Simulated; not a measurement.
An input (plane-wave PAW DFT at the PBEsol-D3(BJ) level (420 eV), spin-orbit coupling left out):

Input:
```yaml
crystal:
  lattice:
    - [4.0090091477, 0, 0.0116261265]
    - [-2.0045045738, 3.471903766, -0.0058130633]
    - [0.0143840039, 0, 4.9600013421]
  atoms:
    - { symbol: Te, position: [0.3333333333, 0.6666666667, 0.2704188696] }
    - { symbol: Te, position: [0.6666666667, 0.3333333333, 0.7295811304] }
    - { symbol: Pt, position: [0, 0, 0] }
basis: { ecutwfc: 420, ecutrho_ratio: 4, xc_grid: 2, fft_grid_basis: typed }
kpoints: { mp_grid: { grid: [17, 17, 12] } }
hamiltonian:
  xc: pbesol
  dispersion: d3bj
  pseudopotentials: { kind: paw }
scf: { occupations: { method: fermi_dirac, width: 0.1 }, convergence: { dr2_threshold: 0.0000000003 } }
relax: { f_tol: 0.005, max_steps: 50 }
output: { forces: true, stress: true }
checkpoint: { write: state.ck, write_every: 1000 }
```

### Question
Which symmetry and how many k-points will the program report, and about how many plane waves at Γ?

### Answer
Space group P-1 (ITA 2) with 2 operations, k-points 1735 of 3468, and 1381 plane waves at Γ.

The cells carry an imposed strain or load. Whether these cells are dynamically stable was not tested. The final runs are not spin-polarised. The cell was made from PtTe₂ (space group P-3m1, No. 164; layered) by this change: tensor shear ε_xz = +0.29 %.
